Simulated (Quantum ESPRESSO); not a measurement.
# How a calculation on Sn₄P₃O₁₂ (R3c, 38 atoms in the cell) responds to its settings

```
CELL_PARAMETERS angstrom
      4.81701     2.78110     8.32204
     -4.81701     2.78110     8.32204
      0.00000    -5.56220     8.32204
ATOMIC_POSITIONS crystal
  Sn 0.63126 0.74817 0.09790
  Sn 0.09790 0.63126 0.74817
  Sn 0.74817 0.09790 0.63126
  Sn 0.59790 0.24817 0.13126
  Sn 0.24817 0.13126 0.59790
  Sn 0.13126 0.59790 0.24817
  Sn 0.18263 0.18263 0.18263
  Sn 0.68263 0.68263 0.68263
  P  0.29427 0.73229 0.82691
  P  0.82691 0.29427 0.73229
  P  0.73229 0.82691 0.29427
  P  0.32691 0.23229 0.79427
  P  0.23229 0.79427 0.32691
  P  0.79427 0.32691 0.23229
  O  0.28795 0.90425 0.79030
  O  0.79030 0.28795 0.90425
  O  0.90425 0.79030 0.28795
  O  0.29030 0.40425 0.78795
  O  0.40425 0.78795 0.29030
  O  0.78795 0.29030 0.40425
  O  0.47083 0.60653 0.82411
  O  0.82411 0.47083 0.60653
  O  0.60653 0.82411 0.47083
  O  0.32411 0.10653 0.97083
  O  0.10653 0.97083 0.32411
  O  0.97083 0.32411 0.10653
  O  0.99897 0.16481 0.67316
  O  0.67316 0.99897 0.16481
  O  0.16481 0.67316 0.99897
  O  0.17316 0.66481 0.49897
  O  0.66481 0.49897 0.17316
  O  0.49897 0.17316 0.66481
  O  0.74972 0.69613 0.24532
  O  0.24532 0.74972 0.69613
  O  0.69613 0.24532 0.74972
  O  0.74532 0.19613 0.24972
  O  0.19613 0.24972 0.74532
  O  0.24972 0.74532 0.19613
```

Base run A: PBEsol, GBRV 1.5 ultrasoft (PBESOL) pseudopotentials run with Quantum ESPRESSO 7.5, self-consistent single point without spin polarisation. With an odd number of electrons per formula unit, a magnetic state could lie lower; none was tried.

Its settings: ecutwfc = 40 Ry; ecutrho = 200 Ry; occupations = smearing; smearing = methfessel-paxton; degauss = 0.019992 Ry; potentials = {Sn: sn_pbesol_v1.4.uspp.F.UPF, P: p_pbesol_v1.5.uspp.F.UPF, O: o_pbesol_v1.2.uspp.F.UPF}; K_POINTS = automatic 2 2 2 1 1 1; conv_thr = 1e-11 Ry; mixing_beta = 0.4.

The starting cell comes from a database of computed structures (which also holds hypothetical and non-ambient phases and stackings), without a prior relaxation at this level. Its lattice was rescaled by a random factor within 2.5 % of one. In the base run, with a pressure of about 4 GPa the cell is away from its equilibrium volume at this level. In the base run, forces exceed 1 eV/Å. A gap is left out here, as mesh or smearing make it unsure.

ΔF is the free energy per atom less that of run A. 

Run A gave: pressure (GPa) 4.14; largest force (eV/Å) 1.260.

Runs:
- B: mixing_ndim = 2
- C: mixing_ndim = 4
- D: mixing_ndim = 6
- E: mixing_ndim = 12
- F: mixing_ndim = 16
- G: mixing_ndim = 20

Which runs reach the base run's state?

Runs B, C, D, E, F, G reached the same state as A (within 1 meV/atom).

| run | ΔF (meV/atom) | pressure (GPa) | largest force (eV/Å) |
|---|---|---|---|
| A | 0.00 | 4.14 | 1.260 |
| B | 0.00 | 4.14 | 1.260 |
| C | 0.00 | 4.14 | 1.260 |
| D | 0.00 | 4.14 | 1.260 |
| E | 0.00 | 4.14 | 1.260 |
| F | 0.00 | 4.14 | 1.260 |
| G | 0.00 | 4.14 | 1.260 |
